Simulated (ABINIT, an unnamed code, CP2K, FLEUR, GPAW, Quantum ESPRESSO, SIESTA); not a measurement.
## YAlSi (Cmcm, 6 atoms in the cell) computed with different codes at matched settings

Self-consistent single point, at a second geometry (lattice scaled by 0.98). First geometry:

```yaml
crystal:
  lattice:
    - [1.99012, -5.16931, 0.00000]
    - [1.99012, 5.16931, 0.00000]
    - [0.00000, 0.00000, 5.70503]
  atoms:
    - { symbol: Y, position: [0.30520, 0.69480, 0.25000] }
    - { symbol: Y, position: [0.69480, 0.30520, 0.75000] }
    - { symbol: Al, position: [0.00000, 0.00000, 0.50000] }
    - { symbol: Al, position: [0.00000, 0.00000, 0.00000] }
    - { symbol: Si, position: [0.40169, 0.59831, 0.75000] }
    - { symbol: Si, position: [0.59831, 0.40169, 0.25000] }
```

Shared settings, as the unnamed code writes them: kpoints.mp_grid.grid = 6 6 4; scf.occupations.method = fermi_dirac; scf.occupations.width = 0.0073 Ry. Potentials and cutoffs stand in the table.

```
code                                                                                                                                      model  ΔF from the first geometry (meV/atom)  pressure (GPa)  largest force (eV/Å)           cutoff
----------------  -----------------------------------------------------------------------------------------------------------------------------  -------------------------------------  --------------  --------------------  ---------------
ABINIT                                                           PBEsol, norm-conserving pseudopotentials (PseudoDojo nc-sr-04 PBEsol standard)                                    6.4            4.02                 0.128            36 Ha
SIESTA            GGA PBEsol, numerical atomic orbitals DZP, PseudoDojo PBEsol standard norm-conserving potentials (rewritten from UPF to PSML)                                    5.7            3.92                 0.212      grid 300 Ry
Quantum ESPRESSO                                                                                   PBEsol, PSlibrary PAW (PBE) pseudopotentials                                    7.5            4.11                 0.133            50 Ry
CP2K                                                                 PBEsol, GPW, DZVP-MOLOPT-SR-GTH basis, GTH-PBE potentials (GTH_POTENTIALS)                                   14.2            5.21                 0.194      grid 500 Ry
GPAW                                                                                      PBEsol, GPAW PAW datasets PBEsol (made by gpaw-setup)                                    7.1            4.11                 0.148           550 eV
FLEUR                                                                           PBEsol, all-electron FLAPW (FLEUR), scalar-relativistic valence                                    7.2               –                 0.132  Kmax 4.3 1/bohr
unnamed                                                                                                 PBEsol, default PAW files made with PBE                                    6.9            4.09                 0.133          default
```

Size of the force on each atom (eV/Å): Sizes of forces hide their directions.

| code | Y1 | Y2 | Al3 | Al4 | Si5 | Si6 |
|---|---|---|---|---|---|---|
| ABINIT | 0.098 | 0.098 | 0.000 | 0.000 | 0.128 | 0.128 |
| SIESTA | 0.057 | 0.057 | 0.000 | 0.000 | 0.212 | 0.212 |
| Quantum ESPRESSO | 0.102 | 0.102 | 0.000 | 0.000 | 0.133 | 0.133 |
| CP2K | 0.110 | 0.110 | 0.000 | 0.000 | 0.194 | 0.194 |
| GPAW | 0.096 | 0.096 | 0.000 | 0.000 | 0.148 | 0.148 |
| FLEUR | 0.098 | 0.098 | 0.000 | 0.000 | 0.132 | 0.132 |
| unnamed code | 0.099 | 0.099 | 0.000 | 0.000 | 0.133 | 0.133 |

A dash marks a value that a program does not give, or that is left out as unsure.

The spread over the programs that give each value: ΔF from the first geometry within 8.5 meV/atom; pressure within 1.29 GPa; largest force within 0.084 eV/Å.

SIESTA and CP2K use small atom-centred bases, whose incompleteness enters pressures, forces and empty levels differently from a plane-wave cutoff. FLEUR treats all electrons, but the usual bases taken here (sphere radii, linearisation, local orbitals, empty states) were not tested for convergence, so the values are no reference for the others. The unnamed code's pressure is given at a fixed set of plane waves, as the other plane-wave codes print theirs. In the pressure, CP2K (by 1.11) lies more than 1 GPa from the median of the plane-wave programs.

The starting cell comes from a database of computed structures (which also holds hypothetical and non-ambient phases and stackings), without a prior relaxation at this level. For this run, on top of that: lattice scaled by 0.98.

Keys are those of the unnamed code.
